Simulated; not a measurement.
Consider Mg2Sn (space group Fm-3m, No. 225; a = 6.746 Å).

The other end (x = 1) is Be₂Sn (space group Fm-3m, No. 225; a hypothetical phase, not in the database extracts checked): 15.93 Å³/atom, gap zero; this end may not be an ambient phase.

All numbers come from plane-wave PAW DFT at the PBEsol level (unnamed code 420 eV), scalar-relativistic without spin-orbit coupling.

Before the change:

```
Quantity                         Value
-----------------------------  -------
Shortest interatomic distance  2.921 Å
Band gap                          zero
```

Perturbation: Be replaces 75.0 % of the Mg, ordered in a cell of 6 atoms (starting symmetry R3m) and fully relaxed.

Starting cell:

```
CELL_PARAMETERS angstrom
     -3.01899     3.01899     0.00000
     -3.01899     0.00000    -3.01899
     -6.03798    -3.01899     3.01899
ATOMIC_POSITIONS crystal
  Sn 0.00000 0.00000 0.00000
  Sn 0.50000 0.50000 0.50000
  Mg 0.37500 0.37500 0.87500
  Be 0.87500 0.87500 0.37500
  Be 0.12500 0.12500 0.62500
  Be 0.62500 0.62500 0.12500
```

Task: What does the calculation give for the mixing energy, shortest interatomic distance, deviation of the volume from the linear and band gap after the change?

Result: The mixing energy comes out as -0.05 eV/atom (to 0.01 eV only: unlike meshes or grids) (against an end that may be hypothetical); the shortest interatomic distance shrinks by 0.577 Å (2.921 Å → 2.344 Å); the deviation of the volume from the linear (Vegard-type) interpolation comes out as -5.6 %; the band gap is still zero. The relaxation leaves the fluorite arrangement: one of the two Sn atoms ends with only three close Be neighbours, at 2.344 Å, in place of eight equal ones. The mixing energy and volume therefore belong to this rebuilt structure, not to a fluorite alloy.

These are small ordered cells, not random alloys; other orderings at the same x differ. No phonon test of stability was made.
